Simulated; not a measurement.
# LaFePO: pressure series

The reference is LaFePO (space group P4/nmm, No. 129; non-magnetic; a cell from a computed database, its experimental status unchecked).

```xyz
8
Lattice="3.9317 0.0000 0.0000 0.0000 3.9317 0.0000 0.0000 0.0000 8.5084" Properties=species:S:1:pos:R:3 pbc="T T T"
La     1.9658     0.0000     1.2879
La     0.0000     1.9658     7.2204
Fe     0.0000     0.0000     4.2542
Fe     1.9658     1.9658     4.2542
P      1.9658     0.0000     5.3054
P      0.0000     1.9658     3.2030
O      0.0000     0.0000     0.0000
O      1.9658     1.9658     0.0000
```

Cell and atoms are relaxed at each pressure.

Levels (PAW): PBE (420 eV, no spin-orbit coupling); PBEsol (420 eV, no spin-orbit coupling).

The base cell above is that of PBE; each level relaxes its own structures.

```tsv
case	lattice parameter a, PBE	lattice parameter a, PBEsol
pressure 0.3 GPa	3.929 Å	3.881 Å
pressure 0.7 GPa	3.926 Å	___
pressure 1.5 GPa	3.919 Å	___
pressure 3 GPa	3.907 Å	3.861 Å
```

Problem. Complete the table.

Solution. 
- pressure 0.7 GPa, lattice parameter a, PBEsol: 3.878 Å
- pressure 1.5 GPa, lattice parameter a, PBEsol: 3.872 Å

PBE lies above PBEsol in every row, by 0.046 Å to 0.048 Å. They put the cases in the same order.

Load acts through the strain it causes; cell and atoms are relaxed under it. Whether these cells are dynamically stable was not tested. Starting moments died away, wholly or in part, for the base; another magnetic solution may exist. No Hubbard U is applied and the magnetic state is the run's own (LaFePO not spin-polarised; LaFePO non-magnetic); other magnetic orders, which need larger cells, were not tried and can change the lattice parameters. All final runs are without spin polarisation.
